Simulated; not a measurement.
Worked example: self-consistent single point of ScHO₂ (P1, 4 atoms in the cell) in the unnamed code.

Computed with LDA (PW92)+U, PAW files made with PBE (plane waves; the unnamed code).

```
ScHO2
1.0
    1.61659     0.93334     4.53092
   -1.61659     0.93334     4.53092
    0.00000    -1.86668     4.53092
Sc H O
1 1 2
Direct
  0.06769   0.01916   0.95036
  0.48042   0.50297   0.49656
  0.57001   0.56759   0.61160
  0.38188   0.41028   0.44147
```

Reference input (self-consistent single point, DFT, LDA (PW92), plane waves, PAW files made with PBE): kpoints.mp_grid.grid = 8 8 8; hamiltonian.xc = lda; hamiltonian.pseudopotentials = {kind: paw} (the program's default PAW files); scf.occupations.method = fixed. This run's input differs from it in these lines:

Unnamed-code input:
```diff
@@ -15,2 +15,6 @@
   pseudopotentials: { paw: { folder: ./paw }, kind: paw }
+  hubbard:
+    sites:
+      - { species: Sc, l: d, u_eff: 7.0 }
+    projectors: ortho-atomic
 scf:
```

Log, with long lists cut:

```
SCF iter   1: F=—  HF=-3216.592084 eV  |F-HF|=—  |Δ(HF+E_count)|=         —  Δρ=7.48e-2  dr2=2.86e0  ethr=3.10e-3  ⟨swp⟩=3.2  Hψ=18088  notcnv=0  defer=397
all-band conjugate gradients solve this SCF's bands
preconditioner: auto → none
SCF iter   2: F=—  HF=-3215.884253 eV  |F-HF|=—  |Δ(HF+E_count)|=   7.08e-1  Δρ=4.46e-2  dr2=4.01e-1  ethr=3.10e-3  ⟨swp⟩=2.1  Hψ=9370  notcnv=0  defer=44
SCF iter   3: F=—  HF=-3215.860576 eV  |F-HF|=—  |Δ(HF+E_count)|=   2.37e-2  Δρ=1.55e-2  dr2=1.08e-1  ethr=1.67e-3  ⟨swp⟩=2.2  Hψ=7278  notcnv=0  defer=254
   [... lines left out ...]
SCF iter   6: F=—  HF=-3215.864297 eV  |F-HF|=—  |Δ(HF+E_count)|=   1.79e-4  Δρ=6.28e-4  dr2=9.78e-5  ethr=1.12e-5  ⟨swp⟩=2.1  Hψ=6528  notcnv=0  defer=520
SCF iter   7: F=—  HF=-3215.864407 eV  |F-HF|=—  |Δ(HF+E_count)|=   1.10e-4  Δρ=1.63e-4  dr2=4.68e-6  ethr=4.08e-7  ⟨swp⟩=2.2  Hψ=6456  notcnv=0  defer=520
SCF iter   8: F=—  HF=-3215.864412 eV  |F-HF|=—  |Δ(HF+E_count)|=   4.40e-6  Δρ=2.55e-5  dr2=1.29e-7  ethr=1.95e-8  ⟨swp⟩=2.0  Hψ=6425  notcnv=0  defer=520
SCF iter   9: F=-3215.864412 eV  HF=-3215.864412 eV  |F-HF|=2.03e-8  |Δ(HF+E_count)|=   2.20e-7  Δρ=1.04e-5  dr2=3.19e-8  ethr=4.17e-10  ⟨swp⟩=8.5  Hψ=21571  notcnv=0
SCF 1 converged in 9 iterations: F = -3215.864412 eV  dr2 = 3.19e-8
Free energy (F): -3215.864412 eV
Internal energy: -3215.864412 eV  (E = F + TS)
E sigma→0 (E₀):  -3215.864412 eV
Fermi energy:    6.520224 eV
--- Forces (eV/Å), atoms counted from 1 ---
  atom   1  Sc    -0.54603637    -3.45506640    -4.35596341
  atom   2  H      0.11076008    -0.25231446     1.88435139
  atom   3  O      0.13652047     0.38972458     2.36823115
  atom   4  O      0.29873794     3.31763650     0.10330722
--- Stress (GPa, compression-positive) ---
       -0.621397      -2.816238       0.589573
       -2.816238      18.963801      10.323137
        0.589573      10.323136       2.607848
  P = ⅓ Tr σ = 6.9834 GPa (69.834 kbar)
  The stress holds the Pulay correction. Without it, at fixed plane waves, as pw.x and ABINIT print it: P = 6.4947 GPa
Occupation matrices written to occupation_matrices
```

The run converged in 9 iterations. Against the reference run the pressure goes from -2.27 to 6.98 GPa, the largest force goes from 4.664 to 5.587 eV/Å and the gap on the mesh goes from 3.251 to 4.333 eV.

The starting cell comes from a database of computed structures (which also holds hypothetical and non-ambient phases and stackings), without a prior relaxation at this level. Its atoms were displaced at random from the sites of space group no. 166. Spin polarisation is off. The U value is a test value. The pressure of about 7 GPa belongs to these displaced atoms, so it doesn't by itself tell how far the cell is from its equilibrium volume at this level. Forces in this geometry exceed 1 eV/Å. The unnamed code's pressure includes its estimate of the finite-basis (Pulay) stress.
